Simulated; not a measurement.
Defect migration in fcc Pt: interstitial O, neutral cell. Calculation: PBE, PAW (plane waves to 420 eV).

32-site cell at the relaxed PBE lattice, a 3×3×3 k-point mesh shifted by half a step, smearing 0.10 eV, spin-restricted, no finite-size correction. Static, classical nuclei. Spin-orbit coupling is left out. Sites that were not tried may lie lower.

Barriers: single points on a 5×5×5 k-point mesh shifted by half a step at the bands' geometries.

A. several atoms move together, O the farthest; the atom moves 2.81 Å along (0.50, 0.00, -0.50) of the unit cell; the moving atom starts with neighbours 4 Pt at 1.99 Å and ends with 4 Pt at 1.99 Å; saddle order not checked, on a symmetry element.
B. one O atom jumps by itself; the atom moves 1.97 Å along (0.50, 0.00, 0.00) of the unit cell; the moving atom starts with neighbours 4 Pt at 1.99 Å and ends with 4 Pt at 1.99 Å; saddle order not checked, on a symmetry element.

A band can be held on a symmetry element, so unchecked saddle points there may be too high.

Q: Put the candidates in order of forward barrier, lowest first, for PBE, PAW.

A: B (1.46 eV), A (1.52 eV)
